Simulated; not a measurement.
**Formation enthalpy of GeS (model structure, started from the zincblende type, F-43m, No. 216, 2 atoms in the cell) at several levels of theory**

No measured value is used here.

```
level (code)         value (eV/atom)
-------------------  ---------------
PBE                   0.035
PBEsol                0.083
PBE-D3(BJ)            0.030
```

Each level is taken at its own relaxed cell. The program's density-functional and Hartree–Fock values are scalar-relativistic unless marked +SOC, with PAW data made under PBE.

A model structure was made by putting elements into a prototype or built by hand; it is no filed structure, need not be a known phase, and can be a saddle point held by its symmetry.

The program is an electronic-structure code.
